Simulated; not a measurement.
Checking a run of the unnamed code on the (100) slab of PbTiO3 (cut from a parent of space group no. 99; 15 atoms in the cell). The aim is a self-consistent single point with DFT, PBE, plane waves, PAW files.

Input as run:

Unnamed-code input:
```yaml
# PbTiO3
crystal:
  lattice:
    - [3.900000, 0.000000, 0.000000]
    - [0.000000, 4.150000, 0.000000]
    - [0.000000, 0.000000, 23.750000]
  atoms:
    - { symbol: Ti, position_ang: [2.015243, 2.241706, 7.014800] }
    - { symbol: Ti, position_ang: [1.913937, 2.231862, 10.933645] }
    - { symbol: Ti, position_ang: [1.923730, 2.259248, 14.773426] }
    - { symbol: Pb, position_ang: [0.011501, -0.037815, 8.996073] }
    - { symbol: Pb, position_ang: [0.020502, 0.031810, 12.776075] }
    - { symbol: Pb, position_ang: [0.041157, 0.021294, 16.742610] }
    - { symbol: O, position_ang: [1.997510, 0.484998, 6.972478] }
    - { symbol: O, position_ang: [1.925684, 2.548195, 8.970494] }
    - { symbol: O, position_ang: [-0.033563, 2.559197, 6.999101] }
    - { symbol: O, position_ang: [1.855000, 0.446337, 10.888449] }
    - { symbol: O, position_ang: [1.954809, 2.462477, 12.827280] }
    - { symbol: O, position_ang: [0.029843, 2.620675, 10.875078] }
    - { symbol: O, position_ang: [1.926366, 0.468606, 14.768985] }
    - { symbol: O, position_ang: [2.023109, 2.508866, 16.813931] }
    - { symbol: O, position_ang: [-0.054822, 2.483837, 14.847597] }
basis:
  ecutwfc: 145.0
kpoints:
  mp_grid: { grid: [3, 3, 1] }
hamiltonian:
  xc: pbe
  pseudopotentials: { paw: { folder: ./paw }, kind: paw }
scf:
  occupations: { method: gaussian, width: 0.1 }
output:
  forces: true
  eigenvalues: true
  stress: true
```

Output (repeated stretches shortened):

```
WARN basis.ecutwfc = 145 eV is below the records' recommended cutoff, and the density's cutoff is lower with it unless basis.ecutrho_ratio is high enough to …
WARN dft: RAYON_NUM_THREADS=1 ignored (pool sized by the plan → 1); use --threads N
Pseudopotentials: kind: paw
Pseudopotential: Ti, paw, valence charge 12
Pseudopotential: Pb, paw, valence charge 14
Pseudopotential: O, paw, valence charge 6
Crystal: 15 atoms, lattice volume = 384.394 Å³
Basis set: ecut = 145 eV, 1517 PW (Γ), exchange–correlation on 32×36×192 points (8 copies of the dense FFT grid, shifted against one another)
Bands: 81, of which v1, the nominal top of the filled ones, is band 66 counted from 1 (65 counted from 0)
Symmetry: 1 space group operations
Space group: P1 (ITA 1), of the structure as read, at distance tolerance 7.3e-5 Å
k-points: 5 of 9 (time reversal used)
Initial density: superposition of atomic densities (neutral atoms: chi_scale 0, normalization atom)
Initial wavefunctions: pseudopotential atomic-orbital guess
Eigensolver: davidson
Functional: x = pbe(κ = 0.804, μ = 0.2195149727645171), c = pbe(β = 0.06672455060314922)
SCF iter   1: F=—  HF=-48043.076151 eV  |F-HF|=—  |Δ(HF+E_count)|=         —  Δρ=2.26e-1  dr2=9.97e1  ethr=3.10e-3  ⟨swp⟩=6.8  Hψ=1769  notcnv=0
all-band conjugate gradients solve this SCF's bands
preconditioner: auto → Resta (q_TF=auto, 2.283 Å⁻¹)
   [... lines left out ...]
SCF iter  10: F=—  HF=-47990.882714 eV  |F-HF|=—  |Δ(HF+E_count)|=   9.88e-7  Δρ=2.98e-5  dr2=2.75e-6  ethr=1.51e-8  ⟨swp⟩=2.0  Hψ=500  notcnv=0  defer=44
SCF iter  11: F=—  HF=-47990.882715 eV  |F-HF|=—  |Δ(HF+E_count)|=   8.34e-7  Δρ=2.10e-5  dr2=2.33e-6  ethr=2.08e-9  ⟨swp⟩=2.0  Hψ=631  notcnv=0  defer=44
SCF iter  12: F=-47990.882715 eV  HF=-47990.882715 eV  |F-HF|=4.92e-9  |Δ(HF+E_count)|=   4.75e-7  Δρ=2.55e-6  dr2=2.68e-8  ethr=7.58e-11  ⟨swp⟩=13.8  Hψ=2452  notcnv=0
SCF 1 converged in 12 iterations: F = -47990.882715 eV  dr2 = 2.68e-8
Free energy (F): -47990.882715 eV
Internal energy: -47990.882715 eV  (E = F + TS)
E sigma→0 (E₀):  -47990.882715 eV
Fermi energy:    3.670252 eV
--- Forces (eV/Å), atoms counted from 1 ---
  atom   1  Ti     0.42871344    -0.31750552    -2.34506792
  atom   2  Ti    -0.19372693    -0.03672502     0.36835059
  atom   3  Ti    -0.04256446    -0.24247095     1.01291492
  atom   4  Pb    -0.79288437     3.74214440    -3.00868695
  atom   5  Pb    -0.35989414     1.03104759     2.64056198
  atom   6  Pb     0.40015941     0.35864902    -0.95349719
  atom   7  O      0.02878314    -1.26167015     0.98513122
  atom   8  O      0.56382209    -0.38803689     0.79152857
   [... lines left out ...]
  atom  15  O      0.20051789     1.30194114    -0.77822713
--- Stress (GPa, compression-positive) ---
        8.893858       0.295875      -0.246141
        0.295875       1.841358       0.789860
       -0.246141       0.789860      11.406495
  P = ⅓ Tr σ = 7.3806 GPa (73.806 kbar)
  The stress holds the Pulay correction. Without it, at fixed plane waves, as pw.x and ABINIT print it: P = -386.1270 GPa
```

Problem. Read the log with its warnings: what is amiss in this input, and did it matter for the energy, forces and gap?

Solution. The run is not sound. The fault is a basis or grid far too coarse for these potentials. Far below the cutoff that the potentials were made for, the basis cannot represent the orbitals near the nuclei, and energies, forces and above all the stress go wrong. To fix it, restore the cutoff that the potentials need and check convergence. The run converged in 12 iterations without an error; against the sound input the free energy rises by 23.4 eV/atom, the largest force goes from 2.480 to 4.867 eV/Å and the gap on the mesh goes from 1.993 to 1.882 eV.

An input that runs soundly differs in these lines (not the only fix; some lines may just follow from the change or write a value another way):
```diff
-basis:
-  ecutwfc: 145.0
-  occupations: { method: gaussian, width: 0.1 }
+  occupations: { method: gaussian, width: 0.1 eV }
```

With that input, the run converged in 17 iterations: free energy E − TS (on the zero of these files) -48342.6137 eV; top of the valence band (on the code's own zero) 2.43 eV; gap on the k-point mesh 1.99 eV; pressure averaged over the cell with its vacuum -0.06 GPa; largest force (vector length) 2.480 eV/Å (DFT, PBE, plane waves, PAW files).

On the sound input: the starting cell has typed, rounded lattice constants, without a prior relaxation at this level. The slab is cut from that crystal, and its faces are unrelaxed. Its atoms were displaced at random. Spin-orbit coupling is off. Spin polarisation is off, though cut faces can carry moments; a gap of a slab can lie between surface states. The two faces of this cut differ, and no dipole correction was used. Forces in this geometry exceed 1 eV/Å.
